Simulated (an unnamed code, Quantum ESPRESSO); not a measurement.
A Quantum ESPRESSO input for a self-consistent single point of ZrMo₂ (Fd-3m, 6 atoms in the cell) (DFT, PBEsol, plane waves, SSSP 1.1.2 efficiency (PBE) pseudopotentials):

```fortran
&CONTROL
   calculation = 'scf'
   prefix = 'zrmo2'
   outdir = './tmp/'
   pseudo_dir = './'
   verbosity = 'high'
   tprnfor = .true.
   tstress = .true.
/
&SYSTEM
   ibrav = 0
   nat = 6
   ntyp = 2
   ecutwfc = 60
   ecutrho = 480
   occupations = 'smearing'
   smearing = 'fd'
   degauss = 0.0073499
   input_dft = 'pbesol'
/
&ELECTRONS
   conv_thr = 1e-10
   mixing_beta = 0.5
/
ATOMIC_SPECIES
Zr    91.2240  Zr_pbe_v1.uspp.F.UPF
Mo    95.9500  Mo_ONCV_PBE-1.0.oncvpsp.upf
ATOMIC_POSITIONS {angstrom}
Zr    1.90104000    1.90104000    1.90104000
Zr    0.00000000    0.00000000    0.00000000
Mo    2.85156000    4.75260000    2.85156000
Mo    4.75260000    4.75260000    4.75260000
Mo    4.75260000    2.85156000    2.85156000
Mo    2.85156000    2.85156000    4.75260000
K_POINTS {automatic}
5 5 5  0 0 0
CELL_PARAMETERS {angstrom}
   0.00000000     3.80208000     3.80208000
   3.80208000     0.00000000     3.80208000
   3.80208000     3.80208000     0.00000000
```

Question: Translate this input to the unnamed code.

Answer: This is the input that was run; spellings and numerical settings could be chosen otherwise.

Unnamed-code input:
```yaml
crystal:
  lattice:
    - [0.000000, 3.802080, 3.802080]
    - [3.802080, 0.000000, 3.802080]
    - [3.802080, 3.802080, 0.000000]
  atoms:
    - { symbol: Zr, position: [0.250000, 0.250000, 0.250000] }
    - { symbol: Zr, position: [0.000000, 0.000000, 0.000000] }
    - { symbol: Mo, position: [0.625000, 0.125000, 0.625000] }
    - { symbol: Mo, position: [0.625000, 0.625000, 0.625000] }
    - { symbol: Mo, position: [0.125000, 0.625000, 0.625000] }
    - { symbol: Mo, position: [0.625000, 0.625000, 0.125000] }
basis:
  ecutwfc: 420.0
kpoints:
  mp_grid: { grid: [5, 5, 5] }
hamiltonian:
  xc: pbesol
  pseudopotentials: { paw: { folder: ./paw }, kind: paw }
scf:
  occupations: { method: fermi_dirac, width: 0.1 }
output:
  forces: true
  eigenvalues: true
  stress: true
```

Basis settings and potentials, where a program has them, do not carry over. This input uses DFT, PBEsol, plane waves, PAW files made with PBE. Both were run: pressure -5.17 GPa in Quantum ESPRESSO and -5.33 in the unnamed code. The unnamed code's pressure is the one without its finite-basis correction.

On the unnamed code: the starting cell comes from a database of computed structures (which also holds hypothetical and non-ambient phases and stackings), without a prior relaxation at this level. Spin polarisation is off. With a pressure of about -5 GPa the cell is away from its equilibrium volume at this level.

On Quantum ESPRESSO: the starting cell comes from a database of computed structures (which also holds hypothetical and non-ambient phases and stackings), without a prior relaxation at this level. Spin polarisation is off. With a pressure of about -5 GPa the cell is away from its equilibrium volume at this level.
